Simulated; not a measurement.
## CaAlSiH with two functionals, pressure −2 GPa

The parent structure is CaAlSiH (space group P3m1, No. 156; a = 4.143 Å, c = 4.700 Å; a cell from a computed database, its experimental status unchecked).

(Cell as relaxed with PBE.)

Levels (PAW): PBE (420 eV, without spin-orbit coupling); r2SCAN (500 eV, no SOC).

Each level relaxes its own structure.

```json
[
 {"base": "volume per atom", "PBE": "17.46 Å³", "r2SCAN": "17.44 Å³"},
 {"base": "lattice parameter a", "PBE": "4.143 Å", "r2SCAN": "4.126 Å"},
 {"base": "band gap", "PBE": "0.36 eV", "r2SCAN": "0.64 eV"}
]
```

One thing is altered: hydrostatic tension (pressure −2 GPa).

| quantity | PBE | r2SCAN |
|---|---|---|
| lattice parameter a | 4.174 Å | 4.157 Å |
| smallest direct gap | 1.20 eV | 1.43 eV |
| band gap | 0.44 eV | 0.70 eV |
| c/a ratio | 1.160 | 1.168 |

PBE's lattice parameter a lies 0.017 Å above r2SCAN's (0.4 %); PBE's smallest direct gap lies 0.23 eV below r2SCAN's; PBE's band gap lies 0.26 eV below r2SCAN's; PBE's c/a ratio lies 0.008 below r2SCAN's. Neither level is exact; r2SCAN is the comparison here, not a measurement.

Load acts through the strain it causes; cell and atoms are relaxed under it. Semilocal Kohn–Sham gaps tend to fall short of experiment. Whether these cells are dynamically stable was not tested.
